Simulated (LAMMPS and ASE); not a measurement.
Interatomic potentials scored against PBE on 5 thermal frames of Pd (fcc), 32 atoms, from DFT MD at 300 K and 2 GPa (started from the crystal; by its diffusion the run was solid).

Reference: DFT, PBE, plane waves, the unnamed code's default PAW set, run with the unnamed code on a 2x2x2 k-mesh shifted by half a step, whose own sampling error enters the misses; rms force 0.44 eV/Å, static pressure 1.4 GPa, which carries the basis error of a finite cutoff. Potentials ran in LAMMPS and ASE. The MPtrj networks were trained on PBE and PBE+U, and their training set holds relaxations of crystals, many of these compositions among them. Potentials trained on another functional, or fitted to measurement, also carry the gap between that and the reference.

- MEAM library.meam-Pd: classical MD, LAMMPS pair style meam, file library.meam (library.meam-Pd)
- fitted Lennard-Jones: Lennard-Jones 12-6 pair potential, with sigma and epsilon fitted to these very forces
- EMT: effective-medium theory as shipped with ASE
- EAM-type universal-3 set of Foiles, Baskes and Daw: classical MD, LAMMPS pair style eam, the elements' _u3.eam files (universal-3 set of Foiles, Baskes and Daw)
- CHGNet 0.3.0: CHGNet 0.3.0, trained on MPtrj (PBE and PBE+U)
- CHGNet r2SCAN: CHGNet transfer-learned on r2SCAN data
- SevenNet-0: SevenNet-0, trained on MPtrj
- SevenNet-l3i5: SevenNet-l3i5, trained on MPtrj

### Question
Which of these can stand in for the reference forces here, and which do worse than predicting no force at all?

### Answer
Best of all: fitted Lennard-Jones, 10 % of the rms force, though it was fitted to these very forces, so this shows how well it fits and not how well it predicts. Best of those that run as cheap classical or fitted potentials: fitted Lennard-Jones, 10 %. Within 20 %: fitted Lennard-Jones, SevenNet-l3i5. Worse than zero force: none. All, as per cent of the rms force: fitted Lennard-Jones 10, SevenNet-l3i5 12, SevenNet-0 28, CHGNet 0.3.0 33, EAM-type universal-3 set of Foiles, Baskes and Daw 33, EMT 35, MEAM library.meam-Pd 46, CHGNet r2SCAN 75.

Caution: the potential MEAM library.meam-Pd is a first-neighbour MEAM set with a 4 Å cutoff, used here without a parameter file and away from the static properties it was fitted to.
